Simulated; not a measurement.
Input:

```yaml
crystal:
  lattice:
    - [3.60154, 0.00000, 0.00000]
    - [1.80077, 3.11902, 0.00000]
    - [0.00000, 0.00000, 13.51117]
  atoms:
    - { symbol: Te, position: [0.66667, 0.66667, 0.38163] }
    - { symbol: Te, position: [0.33333, 0.33333, 0.88163] }
    - { symbol: Te, position: [0.33333, 0.33333, 0.61837] }
    - { symbol: Te, position: [0.66667, 0.66667, 0.11837] }
    - { symbol: Mo, position: [0.66667, 0.66667, 0.75000] }
    - { symbol: Mo, position: [0.33333, 0.33333, 0.25000] }
```

No spin polarisation.

All numbers come from PBE-D3(BJ) (PAW; 420 eV plane waves; without spin-orbit coupling). Γ-centred 11×11×3 mesh, Fermi–Dirac width 0.05 eV.

Task: What is the computed gap character?

Result: Indirect, K–Γ (87 % along) → K–Γ (40 % along).

Task: What smallest direct gap does the calculation give?

Result: 0.86 eV.

With Te present, leaving out spin-orbit coupling can change the band edges. The cells carry an imposed strain or load. Stability against distortions was not tested. The cell was made from MoTe$_{2}$ (space group P6_3/mmc, No. 194; layered, stacked along the Cartesian z axis) by this change: biaxial strain +3.00 %, plane normal [001], relaxed out of plane.
